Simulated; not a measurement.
Ti: response to strain

Start from Ti in the hcp (Mg type) structure (space group P6_3/mmc, No. 194; relaxed with 0.1 eV smearing).

```yaml
crystal:
  lattice:
    - [2.93978, 0.00000, 0.00000]
    - [-1.46989, 2.54593, 0.00000]
    - [0.00000, 0.00000, 4.65400]
  atoms:
    - { symbol: Ti, position: [0.33333, 0.66667, 0.75000] }
    - { symbol: Ti, position: [0.66667, 0.33333, 0.25000] }
```

Cartesian axes are those of the cell as printed.

Strains are applied to the cell and any free atomic positions relax.

Levels (PAW): PBE (420 eV, no SOC); r2SCAN (500 eV, spin-orbit coupling left out).

The base cell above is that of PBE; each level relaxes its own structures.

Notes on the quantities. energy relative to the base: free energy F.

```json
[
 {"case": "isotropic strain −4.10 %", "energy relative to the base, PBE": "+102 meV/atom", "energy relative to the base, r2SCAN": "+106 meV/atom"},
 {"case": "uniaxial strain ε_xx = −0.26 %", "energy relative to the base, PBE": "+0.1 meV/atom", "energy relative to the base, r2SCAN": "+0.1 meV/atom"},
 {"case": "uniaxial strain ε_yy = −2.28 %", "energy relative to the base, PBE": "+4.8 meV/atom", "energy relative to the base, r2SCAN": "+5.2 meV/atom"},
 {"case": "strain tensor (xx, yy, zz, yz, xz, xy) = (+0.99, −1.00, −1.37, −0.10, −1.27, −0.22) %", "energy relative to the base, PBE": "+4.0 meV/atom", "energy relative to the base, r2SCAN": "+4.5 meV/atom"},
 {"case": "strain tensor (xx, yy, zz, yz, xz, xy) = (−0.68, −0.51, +2.11, −0.57, −0.20, −1.15) %", "energy relative to the base, PBE": "+4.8 meV/atom", "energy relative to the base, r2SCAN": "+5.3 meV/atom"}
]
```

The two levels differ by at most about 4.1 meV/atom. Near ties aside, they put the cases in the same order.

Stability against distortions was not tested. The final runs are not spin-polarised.
